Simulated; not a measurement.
Start from Mo in the bcc (W type) structure (space group Im-3m, No. 229; a = 3.161 Å; relaxed with 0.1 eV smearing). Axes: x, y, z lie along the cube axes.

Method: PBE, PAW, cutoff 420 eV, no spin-orbit coupling.

The change: tensile biaxial strain of 2.50 % in the plane normal to [001], as in epitaxy on a mismatched substrate; the out-of-plane cell vector and the atoms relax.

**Question.** What happens to the ratio −ε⊥/ε∥?

**Answer.** The ratio −ε⊥/ε∥ is 0.66.

**Question.** What does the calculation give for the energy relative to the base after the change?

**Answer.** The energy goes up by 30 meV/atom.

**Question.** Predict the new in-plane stress.

**Answer.** The mean in-plane stress (compression positive) is -11.5 GPa.

Whether these cells are dynamically stable was not tested. The final runs are not spin-polarised.
